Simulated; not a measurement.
Step 5 of the relaxation of S on the C site in graphene, charge 0: positions (Å) and forces (eV/Å). Computed with PBE, PAW (plane waves to 420 eV). 3×3×1 Γ-centred k-points, no spin polarisation. The relaxation began from host sites, with small random moves.

```
72
Lattice="14.7989 0.0000 0.0000 -7.3995 12.8162 0.0000 0.0000 0.0000 20.0000" Properties=species:S:1:pos:R:3:forces:R:3 pbc="T T T"
S     -0.0152     1.4306     9.3748    0.3377   -0.2682   -2.0549
C      1.4162     0.6098     9.9240   -2.1645    0.6531    0.1262
C     -1.2594     3.6257     9.9655   -0.2584   -0.3350    0.1995
C     -0.0034     3.0437     9.9533    0.1136   -1.1915    0.2366
C     -2.4858     5.7221    10.0165    0.2378   -0.1267    0.0205
C     -1.2475     5.0263    10.0159   -0.2466    0.5443    0.0600
C     -3.7034     7.8328    10.0261   -0.0066    0.0381    0.0140
C     -2.4722     7.1351    10.0278    0.0289   -0.0434   -0.0140
C     -4.9229     9.9454    10.0192    0.0312   -0.0731    0.0021
C     -3.6932     9.2485    10.0300    0.0324    0.0213   -0.0072
C     -6.1323    12.0522     9.9516    0.1613   -0.2755    0.2160
C     -4.9010    11.3545    10.0089   -0.1175    0.1663    0.0534
C      2.5212     1.4168     9.9585    0.8119    0.2311    0.1879
C      3.7441     0.7058    10.0116    0.0111   -0.1158    0.0438
C      1.2572     3.6201     9.9748    0.1366   -0.0895    0.1305
C      2.4865     2.8537     9.9415   -0.4249    0.3190   -0.0174
C     -0.0026     5.7219    10.0263   -0.0703    0.0843    0.0116
C      1.2409     5.0342    10.0201    0.2968   -0.1635    0.0753
C     -1.2359     7.8424    10.0316    0.0122   -0.0037    0.0209
C     -0.0015     7.1398    10.0316   -0.0971   -0.0380    0.0016
C     -2.4621     9.9663    10.0340   -0.0350   -0.0342    0.0012
C     -1.2321     9.2604    10.0352    0.0059   -0.0020    0.0013
C     -3.6801    12.0948    10.0191    0.0095   -0.0269    0.0231
C     -2.4534    11.3855    10.0315    0.0199    0.0475   -0.0082
C      4.9571     1.4279    10.0157    0.0103   -0.0500    0.0296
C      6.1770     0.7105    10.0283   -0.0286    0.0584   -0.0097
C      3.7001     3.5626     9.9818    0.2612    0.0251   -0.0199
C      4.9422     2.8507    10.0028   -0.0659    0.0842   -0.0040
C      2.4786     5.7203    10.0223   -0.0848   -0.0107   -0.0202
C      3.7028     4.9931    10.0056   -0.0114   -0.0397    0.0118
C      1.2309     7.8409    10.0334    0.0808    0.0577    0.0024
C      2.4674     7.1337    10.0287    0.0153    0.0074    0.0123
C     -0.0012     9.9715    10.0362   -0.0117   -0.0645    0.0135
C      1.2290     9.2602    10.0363   -0.0189   -0.0261    0.0071
C     -1.2276    12.1041    10.0332   -0.0113   -0.0569    0.0148
C     -0.0017    11.3908    10.0371    0.0490    0.0915   -0.0007
C      7.3975     1.4291    10.0274    0.0590   -0.1230   -0.0021
C      8.6210     0.7115    10.0322   -0.1076    0.0568   -0.0056
C      6.1666     3.5635    10.0123    0.0320    0.0802    0.0064
C      7.3980     2.8496    10.0198   -0.0186    0.0750    0.0077
C      4.9336     5.6978    10.0136    0.0140   -0.0023    0.0167
C      6.1672     4.9881    10.0121   -0.0569   -0.0865   -0.0077
C      3.6995     7.8329    10.0276   -0.0381   -0.0143    0.0154
C      4.9305     7.1205    10.0231    0.0411    0.0143   -0.0086
C      2.4593     9.9652    10.0381    0.0101    0.0541    0.0075
C      3.6887     9.2483    10.0345    0.0168    0.0222    0.0012
C      1.2261    12.1040    10.0368   -0.0181   -0.0270    0.0179
C      2.4518    11.3869    10.0393   -0.0702   -0.0423    0.0008
C      9.8378     1.4304    10.0226    0.1449   -0.2712    0.0017
C     11.0531     0.6980    10.0221   -0.0783    0.6813    0.0562
C      8.6286     3.5647    10.0139   -0.0244    0.0353    0.0036
C      9.8534     2.8520    10.0056    0.1024    0.0888   -0.0086
C      7.3961     5.6979    10.0145    0.0747   -0.0198   -0.0088
C      8.6277     4.9879    10.0121   -0.0488   -0.0107   -0.0023
C      6.1656     7.8295    10.0185   -0.0226   -0.0138    0.0121
C      7.3975     7.1178    10.0151   -0.0110    0.0383   -0.0045
C      4.9188     9.9472    10.0301    0.0177   -0.1855   -0.0220
C      6.1609     9.2469    10.0131    0.0013   -0.0006    0.0035
C      3.6776    12.0969    10.0356    0.1397   -0.3661   -0.0045
C      4.8997    11.3527    10.0278    0.1681    0.4429    0.0708
C     12.2683     1.4311     9.9710   -0.2511   -0.5640    0.2533
C     13.3903     0.6130     9.9653    1.2752    1.0411    0.1320
C     11.0945     3.5658     9.9787   -0.3877    0.1885   -0.0157
C     12.3080     2.8654     9.9371    0.4046   -0.0016   -0.0066
C      9.8587     5.6999    10.0134    0.0214   -0.0080    0.0052
C     11.0898     4.9967    10.0028   -0.0228   -0.0764   -0.0086
C      8.6294     7.8305    10.0164   -0.0145   -0.0329    0.0079
C      9.8635     7.1225    10.0213   -0.0263   -0.0244   -0.0021
C      7.3967     9.9635     9.9860   -0.0099   -0.1889   -0.0321
C      8.6344     9.2470    10.0073   -0.0541    0.0512   -0.0074
C      6.1363    12.0561     9.9783   -0.6474   -0.3907    0.1991
C      7.3933    11.3703     9.9397    0.3758    0.1856   -0.0213
```

The cell's energy here lies 0.68 eV above the relaxed end, reached after 10 steps.
